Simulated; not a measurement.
The reference is SrTiO$_{3}$ in the cubic perovskite structure (space group Pm-3m, No. 221; a = 3.936 Å). Axes: x, y, z lie along the cube axes.

All numbers come from PBE, no SOC.

Strains are applied to the cell and any free atomic positions relax; under biaxial strain the out-of-plane vector relaxes too.

One change was made to it. Results:

The band gap drops by 0.04 eV to 1.80 eV; the pressure (mean of the normal stresses, compression positive) goes from zero to -1.76 GPa.

Which of these changes matches the shifts?
A) strain tensor (xx, yy, zz, yz, xz, xy) = (+0.36, +0.71, +0.48, +0.11, −0.01, +1.24) %
B) biaxial strain +2.56 %, plane normal [001], relaxed out of plane
C) strain tensor (xx, yy, zz, yz, xz, xy) = (+1.34, −1.70, +0.83, +0.64, −0.08, −0.89) %
D) uniaxial strain ε_yy = +3.01 %
E) uniaxial strain ε_zz = +1.08 %

E, uniaxial strain ε_zz = +1.08 %. For comparison, the band gap in the other runs: strain tensor (xx, yy, zz, yz, xz, xy) = (+0.36, +0.71, +0.48, +0.11, −0.01, +1.24) % gives 1.75 eV; uniaxial strain ε_yy = +3.01 % gives 1.73 eV; biaxial strain +2.56 %, plane normal [001], relaxed out of plane gives 1.72 eV; strain tensor (xx, yy, zz, yz, xz, xy) = (+1.34, −1.70, +0.83, +0.64, −0.08, −0.89) % gives 1.76 eV.

Whether these cells are dynamically stable was not tested. All final runs are without spin polarisation. Many cubic perovskites are stable only at high temperature; tilts and polar distortions were not tested.
